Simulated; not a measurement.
The slab is Si(100) surface of dimers buckled in the p(2x2) pattern, one row of 4 dimers, 5 layers, bottom layer H-capped and fixed; cell 7.7 x 15.3 Å; about 6 Å thick over the host's atoms, 24 atoms held; the lower dihydride is canted and the layers over it are shifted sideways by a few tenths of an Å, alike in all states. All values below come from PBE-D3(BJ) (plane waves to 420 eV, PAW). Sampling: 2x1x1 k points. The slab states were run without spin polarisation. Slab thickness, cell and mesh are as stated and are not converged limits. All energies are electronic energies at 0 K, without vibrations. Each state was relaxed from one prepared geometry.

One Cl2 a cell is brought to Si(100) with buckled dimers. Relaxed result near the molecule:

```csv
atom,x (Å),y (Å),z (Å)
Si(30),4.014,8.287,7.612
Si(31),4.086,12.141,7.522
Cl(a0),4.957,8.249,9.485
Cl(a1),4.576,12.211,9.544
```

Problem. What is the energy change on arrival against the free Cl2 and the slab before, and how much of it is dispersion?

Solution. -4.85 eV (negative: bound); the D3 term gives -0.24 eV of it. Bonds to the surface: Si(30)-Cl(a0) 2.10 Å, Si(31)-Cl(a1) 2.08 Å. A bond of the molecule or of the site has already stretched, broken or formed on arrival.
